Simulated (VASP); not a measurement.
Lattice constant a of wurtzite semiconductors: PBEsol against PBE

VASP (plane waves, PAW); cells keep the symmetry of their structure type. Static lattice, each level at its own minimum.

Here x stands for PBE a and y for PBEsol less PBE.

```
solid  PBE a (Å)  PBEsol less PBE (Å)  cut-off (eV)
-----  ---------  -------------------  ------------
SiC        3.092               -0.015           520
GaN        3.220               -0.038           520
ZnO        3.288               -0.049           520
ZnS        3.850               -0.062           520
CdS        4.207               -0.072           520
CdSe       4.393               -0.080           520
MgTe       4.608                    ?           520
```

### Question
Fit y against x with a straight line, and predict the withheld value at x = 4.608.

### Answer
With u = x - 3.7, the rows have u = -0.6080, -0.4800, -0.4120, 0.1500, 0.5070, 0.6930. Means: u -0.025000, y -0.0527. About the means, the sum of products is -0.061596 and the sum of squares of u is 1.5259; the slope is their ratio. Least squares gives y = -0.0537 - 0.04037·u. Residuals (row less fit): 0.0142, -0.0037, -0.0119, -0.0022, 0.0022, 0.0017; standard error 0.0096 (degrees of freedom: 4). The slope is -0.0404 with a standard error of 0.0078. At the withheld row, u = 0.9080, so y = -0.0537 - 0.04037 × 0.9080 = -0.0904 Å. The calculation gives -0.047 Å, 0.0434 Å above the prediction (66.8 % of the range of y in the table). The row lies outside the fitted rows, so this is an extrapolation. From the scatter of the fitted rows alone, a prediction at this place has a standard error of 0.0127 Å, so the miss is 3.4 times that.

SiC is here the rare 2H polytype. ZnS is here the high-temperature form. The rows are a random draw from the solids of this series computed here; series whose standard error about the line passes 12 to 30 % of the range of y, or with no trend, aren't shown in this form.
